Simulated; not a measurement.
Effect of biaxial strain −2.50 %, plane normal [001], relaxed out of plane on AgCl

The reference is AgCl in the rock salt structure (space group Fm-3m, No. 225; a = 5.611 Å). Axes: x, y, z lie along the cube axes.

One thing is altered: biaxial strain −2.50 %, plane normal [001], relaxed out of plane (Cartesian); in-plane vectors clamped, the third vector and the atoms free.

Computed with PBE (PAW; 420 eV plane waves; scalar-relativistic without spin-orbit coupling). Settings: 10×10×10 k-points, 0.05 eV Fermi–Dirac smearing.

The volume per atom falls by 0.26 Å³ (22.09 Å³ → 21.83 Å³) and the space group changes from Fm-3m (No. 225) to I4/mmm (No. 139). The shortest interatomic distance shrinks by 0.070 Å to 2.736 Å and the energy goes up by 4.1 meV/atom. The pressure (mean of the normal stresses, compression positive) goes from zero to 0.86 GPa and the band gap decreases by 0.18 eV, from 0.92 eV to 0.74 eV. The gap character is indirect, N → Γ and the smallest direct gap grows by 0.07 eV, from 2.88 eV to 2.95 eV. The electron mass changes from 0.27 mₑ (at Γ) to 0.30 mₑ out of plane, 0.26 mₑ in plane (at Γ) and the valley order (the lowest conduction-band minima on the path, energy above the VBM, named in the base's zone) changes from Γ 0.92 eV to Γ 0.74 eV; X along [100] 2.21 eV. The out-of-plane strain is +3.96 % and the ratio −ε⊥/ε∥ is 1.58. The mean in-plane stress (compression positive) amounts to +1.3 GPa.

Final structure (turned so that z lies along the plane normal):

```
AgCl
1.0
    3.86873     0.00000     0.00000
    0.00000     3.86873     0.00000
    1.93436    -1.93436     2.91672
Ag Cl
1 1
Direct
  0.00000   0.00000   0.00000
  0.50000   0.50000   0.00000
```

Cost of the whole job for the changed cell (relaxation, final SCF and bands): around 16 core-seconds (rough).

Effective masses come from finite differences of ±0.01 Å⁻¹. Stability against distortions was not tested. Labels are those of the standard path for the cell's own space group.
